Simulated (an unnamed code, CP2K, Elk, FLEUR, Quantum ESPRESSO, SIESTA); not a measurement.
# Code comparison for LaAl₂Cu₃ (Cmmm, 6 atoms in the cell)

Self-consistent single point, at a second geometry (lattice scaled by 0.98). First geometry:

```
CELL_PARAMETERS angstrom
      2.68800    -4.51426     0.00000
      2.68800     4.51426     0.00000
      0.00000     0.00000     4.17089
ATOMIC_POSITIONS crystal
  La 0.00000 0.00000 0.00000
  Al 0.50000 0.00000 0.50000
  Al 0.00000 0.50000 0.50000
  Cu 0.66109 0.33891 0.00000
  Cu 0.33891 0.66109 0.00000
  Cu 0.50000 0.50000 0.50000
```

Shared settings, as the unnamed code writes them: kpoints.mp_grid.grid = 5 5 6; scf.occupations.method = fermi_dirac; scf.occupations.width = 0.0073 Ry. Potentials and cutoffs stand in the table.

```json
[
 {"code": "Elk", "model": "PBEsol, all-electron FP-LAPW, Elk's shipped species files, APW+lo basis with extra local orbitals", "ΔF from the first geometry (meV/atom)": "6.4", "pressure (GPa)": "–", "largest force (eV/Å)": "–", "cutoff": "rgkmax 7.5"},
 {"code": "CP2K", "model": "PBEsol, GPW, TZVP-MOLOPT-SR-GTH basis, GTH-PBE potentials (GTH_POTENTIALS)", "ΔF from the first geometry (meV/atom)": "16.4", "pressure (GPa)": "6.23", "largest force (eV/Å)": "0.021", "cutoff": "grid 600 Ry"},
 {"code": "FLEUR", "model": "PBEsol, all-electron FLAPW (FLEUR), scalar-relativistic valence", "ΔF from the first geometry (meV/atom)": "5.5", "pressure (GPa)": "–", "largest force (eV/Å)": "0.013", "cutoff": "Kmax 4.3 1/bohr"},
 {"code": "SIESTA", "model": "GGA PBEsol, numerical atomic orbitals DZP, PseudoDojo PBEsol standard norm-conserving potentials (rewritten from UPF to PSML)", "ΔF from the first geometry (meV/atom)": "11.2", "pressure (GPa)": "5.28", "largest force (eV/Å)": "0.098", "cutoff": "grid 400 Ry"},
 {"code": "Quantum ESPRESSO", "model": "PBEsol, GBRV 1.5 ultrasoft (PBESOL) pseudopotentials", "ΔF from the first geometry (meV/atom)": "5.5", "pressure (GPa)": "3.84", "largest force (eV/Å)": "0.024", "cutoff": "50 Ry"},
 {"code": "unnamed code", "model": "PBEsol, PAW files made with PBE", "ΔF from the first geometry (meV/atom)": "5.0", "pressure (GPa)": "4.20", "largest force (eV/Å)": "0.015", "cutoff": "default"}
]
```

For Quantum ESPRESSO (by 0.4 GPa) the energy change implies a higher mean pressure, against the two pressures, than for the other programs: a sign of finite-basis (Pulay) stress.

A dash marks a value that a program does not give, or that is left out as unsure.

On the unnamed code's run: spin polarisation is off.

The spread over the programs that give each value: ΔF from the first geometry within 11.4 meV/atom; pressure within 2.39 GPa; largest force within 0.085 eV/Å.

CP2K and SIESTA use small atom-centred bases, whose incompleteness enters pressures, forces and empty levels differently from a plane-wave cutoff. Elk and FLEUR treat all electrons, but the usual bases taken here (sphere radii, linearisation, local orbitals, empty states) were not tested for convergence, so the values are no reference for the others. The unnamed code's pressure is given at a fixed set of plane waves, as the other plane-wave codes print theirs; with its correction for the finite basis it is 4.25 GPa. In the pressure, CP2K (by 2.21) and SIESTA (by 1.26) lie more than 1 GPa from the median of the plane-wave programs. SIESTA's largest force, 0.098 eV/Å, stands well above the 0.013 to 0.024 eV/Å of the other programs that give one.

The starting cell comes from a database of computed structures (which also holds hypothetical and non-ambient phases and stackings), without a prior relaxation at this level. Its lattice was rescaled by a random factor within 2.5 % of one. For this run, on top of that: lattice scaled by 0.98.

Keys are those of the unnamed code.
